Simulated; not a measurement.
Li2S: response to strain

Take Li2S in the anti-fluorite structure (space group Fm-3m, No. 225; a = 5.7057 Å) as the base. Axes: x, y, z lie along the cube axes.

Strains are applied to the cell and any free atomic positions relax.

Level of theory: DFT with PBE, PAW potentials and a 420 eV plane-wave cutoff, scalar-relativistic without spin-orbit coupling.

Notes on the quantities. energy relative to the base: free energy F.

| change | band gap | smallest direct gap | energy relative to the base | volume per atom |
|---|---|---|---|---|
| base | 3.39 eV | 4.25 eV | 0 meV/atom | 15.48 Å³ |
| tensor shear ε_xy = +1.43 % | 3.34 eV | 4.18 eV | +1.3 meV/atom | 15.48 Å³ |
| tensor shear ε_xy = +0.86 % | 3.36 eV | 4.21 eV | +0.5 meV/atom | 15.48 Å³ |
| tensor shear ε_xy = +0.57 % | 3.37 eV | 4.22 eV | +0.2 meV/atom | 15.48 Å³ |
| tensor shear ε_xy = +2.00 % | 3.31 eV | 4.14 eV | +2.6 meV/atom | 15.47 Å³ |
| tensor shear ε_xy = +1.71 % | 3.32 eV | 4.16 eV | +1.9 meV/atom | 15.47 Å³ |
| tensor shear ε_xy = +0.29 % | 3.38 eV | 4.24 eV | +0.1 meV/atom | 15.48 Å³ |
| tensor shear ε_xy = +1.14 % | ? | ? | ? | 15.48 Å³ |

Question: Some entries are withheld; estimate them.

Answer: 
- tensor shear ε_xy = +1.14 %, band gap: 3.35 eV
- tensor shear ε_xy = +1.14 %, smallest direct gap: 4.19 eV
- tensor shear ε_xy = +1.14 %, energy relative to the base: +0.8 meV/atom

No phonon test of stability was made.
